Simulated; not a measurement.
The parent structure is ZnS in the wurtzite structure (space group P6_3mc, No. 186).

```xyz
4
Lattice="3.8453 0.0000 0.0000 -1.9226 3.3301 0.0000 0.0000 0.0000 6.3052" Properties=species:S:1:pos:R:3 pbc="T T T"
Zn     0.0000     2.2201     0.0014
Zn     1.9226     1.1100     3.1540
S      0.0000     2.2201     2.3630
S      1.9226     1.1100     5.5156
```

Cartesian axes are those of the cell as printed.

The values are results of PBE (PAW, spin-orbit coupling left out), not measurements.

Now apply this change: uniaxial strain ε_xx = +2.40 %, all other strain components held at zero, atoms relaxed at fixed cell.

Task: Predict the stress tensor and what it implies for the stiffness.

Result: Stress of the strained cell less that of the base (GPa, compression positive):
```
  -2.62    0.00    0.00
   0.00   -1.15    0.00
   0.00    0.00   -0.87
```

Then −Δσ_ii/ε with ε = 0.0240 gives secant stiffness values (nonlinear terms included at this strain): C11 ≈ 109 GPa, C12 ≈ 48 GPa and C13 ≈ 36 GPa.

As a check, the harmonic strain energy −½ V₀ Δσ:ε is 4.0 meV/atom; the computed energy rise is 4.1 meV/atom.

Stability against distortions was not tested.
